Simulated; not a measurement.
Consider Pt in the fcc (Cu type) structure (space group Fm-3m, No. 225; relaxed with 0.1 eV smearing).

```
CELL_PARAMETERS angstrom
      0.00000     1.98603     1.98603
      1.98603     0.00000     1.98603
      1.98603     1.98603     0.00000
ATOMIC_POSITIONS crystal
  Pt 0.00000 0.00000 0.00000
```

Cartesian axes are those of the cell as printed.

Calculations: unnamed code, PBE, PAW, cutoff 420 eV, no spin-orbit coupling.

Before the change:

The pressure is 0.0 GPa.

Now apply this change: strain tensor (xx, yy, zz, yz, xz, xy) = (−0.88, −0.32, +0.72, +1.28, +0.49, −0.39) %; the atoms relax in the strained cell.

How does this affect the energy relative to the base and pressure?

The energy grows by 3.5 meV/atom; the pressure (mean of the normal stresses, compression positive) goes from zero to 1.4 GPa.

Whether these cells are dynamically stable was not tested. The final runs are not spin-polarised.
